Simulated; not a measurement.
This concerns the energy of the reaction as written. Reaction: 1/2 cell B → cell A. The sign is products less reactants.

Cell A: a sheet of composition Na2Cl2, 4 atoms, hexagonal cell of 4.64 Å (18.6 Å²), symmetry P-3m1, 3.0 Å thick under 16 Å of vacuum, in-plane vectors relaxed; planes from bottom to top: NaCl × 2; a model cell; spin state with PBE: run without spin, k-point mesh 12×12×1.
```yaml
crystal:
  lattice:
    - [4.63720, 0.00000, 0.00000]
    - [-2.31860, 4.01593, 0.00000]
    - [0.00000, 0.00000, 19.05000]
  atoms:
    - { symbol: Na, position: [0.33333, 0.66667, 0.43173] }
    - { symbol: Cl, position: [0.66667, 0.33333, 0.42102] }
    - { symbol: Na, position: [0.66667, 0.33333, 0.56827] }
    - { symbol: Cl, position: [0.33333, 0.66667, 0.57898] }
```

Cell B: a slab of NaCl (rock salt, Fm-3m) cut along (100), 8 atoms, square cell of 4.03 Å (16.2 Å²), symmetry P4/nmm, 8.6 Å thick under 16 Å of vacuum, in-plane vectors held at the crystal's; planes from bottom to top: NaCl × 4; all atoms within 0.5 Å of the crystal's sites, so no reconstruction; spin state with PBE: run without spin, k-point mesh 8×8×1.
```yaml
crystal:
  lattice:
    - [4.02750, 0.00000, 0.00000]
    - [0.00000, 4.02750, 0.00000]
    - [0.00000, 0.00000, 24.54380]
  atoms:
    - { symbol: Na, position: [0.00000, 0.00000, 0.32886] }
    - { symbol: Cl, position: [0.50000, 0.50000, 0.32410] }
    - { symbol: Cl, position: [0.00000, 0.00000, 0.44252] }
    - { symbol: Na, position: [0.50000, 0.50000, 0.44083] }
    - { symbol: Na, position: [0.00000, 0.00000, 0.55917] }
    - { symbol: Cl, position: [0.50000, 0.50000, 0.55748] }
    - { symbol: Cl, position: [0.00000, 0.00000, 0.67590] }
    - { symbol: Na, position: [0.50000, 0.50000, 0.67114] }
```

Plane-wave PAW calculations with the program, its default PAW set, cutoff 420 eV, 500 eV for r2SCAN. The structures are at rest with PBE, within the held lattices; other levels are single points on them. HSE06 runs on coarser k-point meshes, mended by the PBE difference between the two meshes. Neutral cells; Fermi-Dirac smearing of at most 0.05 eV in the solids, energies taken to zero width. The lattices are those relaxed with PBE, so at other levels the solids can be strained, which adds to the spread. A dispersion term (D3(BJ), or D4 for r2SCAN) was computed beside these levels and is taken off wherever the name lacks it. Nuclei at rest; no vibrational terms. Cells are local rest points, mostly with their start's symmetry. No correction for cell size. The cells' k-point meshes differ in density, so the last digit is unsettled. Cell A has symmetry P-3m1 and got no random move, so less symmetric positions, which may lie lower, weren't tried.

Problem. Estimate the value that r2SCAN returns for this input.

Solution. 0.40 eV, for 1/2 cell B → cell A.

Problem. What do the other levels give, and how wide is the spread?

Solution. 
| Level | value (eV) | less r2SCAN |
|---|---|---|
| PBE | 0.26 | -0.14 |
| HSE06 | 0.28 | -0.12 |

The levels span 0.14 eV, from PBE (0.26) to r2SCAN (0.40).
